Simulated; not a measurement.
# Worked sum: energy of one form of InP over another

Subject: the energy of one form of InP over another. The value is E(A) − E(B), in meV per atom.

A: InP (wurtzite, P6₃mc), 4 atoms in the cell; this is a cell whose start was taken from, or built on, an entry of a structure database, and that this text hasn't matched to a measured one.
```yaml
crystal:
  lattice:
    - [4.20748, 0.00000, 0.00000]
    - [-2.10374, 3.64378, 0.00000]
    - [0.00000, 0.00000, 6.90310]
  atoms:
    - { symbol: In, position: [0.66667, 0.33333, 0.50010] }
    - { symbol: In, position: [0.33333, 0.66667, 0.00010] }
    - { symbol: P, position: [0.66667, 0.33333, 0.87490] }
    - { symbol: P, position: [0.33333, 0.66667, 0.37490] }
```

B: InP (zinc blende, F-43m), 2 atoms in the cell. Conventional cell: a = 5.9598 Å, b = 5.9598 Å, c = 5.9598 Å, α = 90.00°, β = 90.00°, γ = 90.00°.

Method: PAW, neutral cells at 0 K with nuclei at rest, on structures from PBE. The program runs with its default PAW set. Other levels take these structures, unless marked own geometry. The lattices are those relaxed with PBE, so at other levels the solids can be strained, which adds to the spread. A dispersion term (D3(BJ), or D4 for r2SCAN) was computed beside these levels and is taken off wherever the name lacks it. The runs are scalar-relativistic, without spin-orbit coupling.

Total energies of the cells in eV, at zero smearing width. They compare only within one column; the weights balance every element.

```tsv
cell	atoms	weight	r2SCAN	r2SCAN (own geometry)
A: InP (wurtzite)	4	+1	-12743.44398	-12743.45919
B: InP (zinc blende)	2	−2	-6371.73155	-6371.73922
```

r2SCAN: (-12743.44398) − 2 × (-6371.73155) = 0.019 eV; dividing by 4 atoms gives 5 meV/atom.

r2SCAN (own geometry): (-12743.45919) − 2 × (-6371.73922) = 0.019 eV; dividing by 4 atoms gives 5 meV/atom.

What follows from the r2SCAN value: Against the thermal energy at 300 K, k_BT = 25.9 meV, the difference of 4.8 meV per atom is 0.19 k_BT. To turn the order at 1000 K, where k_BT = 86.2 meV, the higher one would need 0.056 k_B per atom more entropy.
